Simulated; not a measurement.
A self-consistent single point of Ni3Fe (P1, 4 atoms in the cell) with the unnamed code.

Method: PBE, PAW files (plane waves; the unnamed code).

The change in words: atoms moved at random. Reference geometry:
```
CELL_PARAMETERS angstrom
      3.60325     0.00000     0.00000
      0.00000     3.60325     0.00000
      0.00000     0.00000     3.60325
ATOMIC_POSITIONS crystal
  Fe 0.00000 0.00000 0.00000
  Ni 0.00000 0.50000 0.50000
  Ni 0.50000 0.00000 0.50000
  Ni 0.50000 0.50000 0.00000
```
Moments meant for the start (each program seeds them in its own way; μB, in the order of the atoms Fe Ni Ni Ni): 3.0 0.5 0.5 0.5.

Reference input (self-consistent single point, DFT, PBE, plane waves, PAW files): kpoints.mp_grid.grid = 7 7 7; hamiltonian.xc = pbe; hamiltonian.pseudopotentials = {kind: paw} (the program's default PAW files); magnetization.spin_polarized = true; scf.occupations.method = fermi_dirac; scf.occupations.width = 0.0073 Ry. This run's input differs from it in these lines:

Unnamed-code input:
```diff
@@ -7,6 +7,6 @@
   atoms:
-    - { symbol: Fe, position: [0.000000, 0.000000, 0.000000], spin: 3.0 }
-    - { symbol: Ni, position: [0.000000, 0.500000, 0.500000], spin: 0.5 }
-    - { symbol: Ni, position: [0.500000, 0.000000, 0.500000], spin: 0.5 }
-    - { symbol: Ni, position: [0.500000, 0.500000, 0.000000], spin: 0.5 }
+    - { symbol: Fe, position: [0.020996, -0.018799, -0.007518], spin: 3.0 }
+    - { symbol: Ni, position: [-0.004628, 0.502622, 0.516203], spin: 0.5 }
+    - { symbol: Ni, position: [0.492795, 0.024234, 0.491224], spin: 0.5 }
+    - { symbol: Ni, position: [0.490837, 0.491943, 0.000092], spin: 0.5 }
 kpoints:
```

Log, with long lists cut:

```
SCF iter   1: F=—  HF=-21997.805478 eV  |F-HF|=—  |Δ(HF+E_count)|=         —  Δρ=9.77e-2 (↑3.07e-2 ↓9.77e-2)  dr2=2.19e0  dr2_m=1.51e0  M=5.358 μB ∫|m|=5.591 μB  β_m=0.30  ethr=3.10e-3  ⟨swp⟩=5.5  Hψ=49961  notcnv=0  defer=215
Mixer restart at iter 1: flushing history
all-band conjugate gradients solve this SCF's bands
preconditioner: auto → Kerker (q_TF=auto, 2.918 Å⁻¹)
   [... lines left out ...]
SCF iter  16: F=—  HF=-21999.905774 eV  |F-HF|=—  |Δ(HF+E_count)|=   1.28e-8  Δρ=5.10e-6 (↑2.06e-6 ↓5.10e-6)  dr2=1.67e-8  dr2_m=1.10e-9  M=4.923 μB ∫|m|=5.449 μB  β_m=0.63  ethr=5.47e-11  ⟨swp⟩=2.1  Hψ=20907  notcnv=0  defer=591
SCF iter  17: F=-21999.905774 eV  HF=-21999.905774 eV  |F-HF|=6.58e-9  |Δ(HF+E_count)|=  4.22e-10  Δρ=3.33e-6 (↑9.08e-7 ↓3.33e-6)  dr2=7.34e-9  dr2_m=6.56e-10  M=4.923 μB ∫|m|=5.449 μB  ethr=2.39e-11  ⟨swp⟩=7.4  Hψ=60652  notcnv=0
SCF 1 converged in 17 iterations: F = -21999.905774 eV  dr2 = 7.34e-9
Magnetization: 4.9230 μB (37.4615 up, 32.5385 down)
Absolute magnetization: 5.4547 μB (∫|ρ↑−ρ↓|, with the PAW one-centre terms)
Spin contamination: 0.1154 ħ² per cell (⟨S²⟩ above its minimum at these occupations)
Per-site moments (μB) at R_I (Å): [(2.940502594977414, 1.0042825735740009), (0.7169403107107707, 1.0042825735740009), (0.71456330670737, 1.0080482040751868), (0.7168402270556554, 1.0080482040751868)]
Free energy (F): -21999.905774 eV
Internal energy: -21999.802057 eV  (E = F + TS)
E sigma→0 (E₀):  -21999.853916 eV
Entropy (-TS):   -0.103717 eV (-25.929 meV/atom)
Fermi energy:    16.996500 eV
--- Forces (eV/Å), atoms counted from 1 ---
  atom   1  Fe    -0.61996185     0.41912549     0.23851358
  atom   2  Ni    -0.04244814     0.03197927    -0.47846058
   [... lines left out ...]
  atom   4  Ni     0.35587376     0.31193549     0.06722248
--- Stress (GPa, compression-positive) ---
       -7.384087      -0.297938       0.168763
       -0.297938      -6.700698       0.108840
        0.168763       0.108840      -6.757835
  P = ⅓ Tr σ = -6.9475 GPa (-69.475 kbar)
  The stress holds the Pulay correction. Without it, at fixed plane waves, as pw.x and ABINIT print it: P = -7.0765 GPa
```

The run converged in 17 iterations. Against the reference run the free energy rises by 26.0 meV/atom, the pressure goes from -8.23 to -6.95 GPa, the largest force goes from 0.000 to 0.840 eV/Å and the size of the net moment stays at 1.23 μB/atom.

The starting cell has typed, rounded lattice constants, without a prior relaxation at this level. Its lattice was rescaled by a random factor within 2.5 % of one. For this run, on top of that: atoms moved at random. The magnetic order is the one reached from the typed start; others were not searched systematically. With a pressure of about -7 GPa the cell is away from its equilibrium volume at this level. The unnamed code's pressure includes its estimate of the finite-basis (Pulay) stress.

Cost on one core of a shared machine: roughly 3 min.
